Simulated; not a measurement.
The reference is V3Ge in the A15 (Cr3Si type) structure (space group Pm-3n, No. 223; weakly magnetic (sensitive to the mesh)).

```
V3Ge
1.0
    4.73802     0.00000     0.00000
    0.00000     4.73802     0.00000
    0.00000     0.00000     4.73802
V Ge
6 2
Direct
  0.50000   0.25000   0.00000
  0.50000   0.75000   0.00000
  0.25000   0.00000   0.50000
  0.75000   0.00000   0.50000
  0.00000   0.50000   0.25000
  0.00000   0.50000   0.75000
  0.50000   0.50000   0.50000
  0.00000   0.00000   0.00000
```

Calculations: r2SCAN (PAW; 500 eV plane waves; no spin-orbit coupling), earlier PAW set.

Before the change:

The pressure is 0.0 GPa.

One thing is altered: the cell is scaled by 1.0174 in all directions, atoms relaxed at fixed cell.

Task: Predict the new pressure and energy relative to the base.

Result: The pressure goes from zero to -9.1 GPa; the energy grows by 21 meV/atom.

The magnetic state is the one reached from the starting moments; the real material's order can differ, and small cells can't hold many antiferromagnetic ones. The cells carry an imposed strain or load. No phonon test of stability was made.
